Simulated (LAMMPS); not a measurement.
Simulation of a free film of Si (diamond structure), 20 Å thick, normal along [111] of the conventional cell, 768 atoms, heated at 2.5e+12 K/s.

All values are model results, not measurements: classical MD, pair style meam/spline, file Si_2.meam.spline; code LAMMPS.

| T (K) | potential energy (eV/atom) |
|---|---|
| 506.1 | -4.4268 |
| 556.7 | -4.4203 |
| 607.3 | -4.4125 |
| 657.9 | -4.4054 |
| 708.5 | -4.3985 |
| 759.1 | -4.3918 |
| 809.8 | -4.3850 |
| 860.4 | -4.3777 |
| 911.0 | -4.3714 |
| 961.6 | -4.3643 |
| 1012 | -4.3568 |
| 1063 | -4.3510 |
| 1113 | -4.3426 |
| 1164 | -4.3352 |
| 1215 | -4.3276 |
| 1265 | -4.3207 |
| 1316 | -4.3142 |
| 1366 | -4.3051 |
| 1417 | -4.2968 |
| 1468 | -4.2911 |
| 1518 | -4.2841 |
| 1569 | -4.2743 |
| 1620 | -4.2667 |
| 1670 | -4.2589 |
| 1721 | -4.2475 |
| 1771 | -4.2368 |
| 1822 | -4.2277 |
| 1873 | -4.2147 |
| 1923 | -4.1679 |
| 1974 | -4.1001 |
| 2024 | -3.8396 |
| 2075 | -3.7738 |
| 2126 | -3.7658 |

**Question.** From these data, give the melting temperature on heating, the largest step of potential energy beyond the harmonic rise.

**Answer.** Melting shows as the steepest step of the energy. melting temperature on heating: about 2000 K (steps of 51 K); largest step of potential energy beyond the harmonic rise: 0.25 eV/atom.
